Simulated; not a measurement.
Start from Ge in the diamond structure (space group Fd-3m, No. 227).

```
CELL_PARAMETERS angstrom
      0.00000     2.83808     2.83808
      2.83808     0.00000     2.83808
      2.83808     2.83808     0.00000
ATOMIC_POSITIONS crystal
  Ge 0.00000 0.00000 0.00000
  Ge 0.25000 0.25000 0.25000
```

Calculations: PBEsol, PAW, 420 eV (no SOC).

Now apply this change: an isotropic linear strain of −1.00 %, atoms relaxed at fixed cell.

Problem. Predict the new valley order.

Solution. The valley order (the lowest conduction-band minima on the path, energy above the VBM, named in the base's zone) comes out as Γ 0.17 eV; L along ⟨111⟩ 0.18 eV; a point along ⟨100⟩, about 0.9 Å⁻¹ from Γ 0.45 eV. This order is PBEsol's: it places the Γ valley too low and leaves the unstrained crystal without a gap, whereas real unstrained Ge has a gap, with its lowest valley at L.

Problem. Predict the new energy relative to the base.

Solution. The energy rises by 4.4 meV/atom.

The levels and masses belong to the bands next to the band gap. Whether these cells are dynamically stable was not tested.
